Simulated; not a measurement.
## (Hf,Ta)O(O,N) alloys, baddeleyite start, 24-atom cells

Cells and atoms relaxed. Order is of the mixed Hf/Ta sites (0 random, negative unlike neighbours favoured); cells of high symmetry are ordered arrangements. Sheared cells and those that changed their type are left out. Enthalpies are against the end members HfO2 and TaON in the baddeleyite type, which is the stable form of both at ambient conditions.

Level of theory: PBE (plane waves to 420 eV, PAW). Scalar-relativistic, without spin–orbit coupling; the runs are not spin-polarised; PBE gaps are too small against experiment.

```csv
site fractions,space group,order in the first shell,volume (Å³/atom),mixing enthalpy (meV a site of the first mixed sublattice),PBE gap (eV)
"Hf 0.250, Ta 0.750, O 0.250, N 0.750",P1,-0.14,11.14,157,2.16
"Hf 0.500, Ta 0.500, O 0.500, N 0.500",P1,+0.14,11.41,169,2.80
"Hf 0.750, Ta 0.250, O 0.750, N 0.250",P1,-0.14,11.63,?,2.93
"Hf 0.875, Ta 0.125, O 0.875, N 0.125",P1,-0.14,11.73,103,3.21
```

Question: Some entries are withheld; supply them.

Answer: 
- Hf 0.750, Ta 0.250, O 0.750, N 0.250, mixing enthalpy (meV a site of the first mixed sublattice): 144
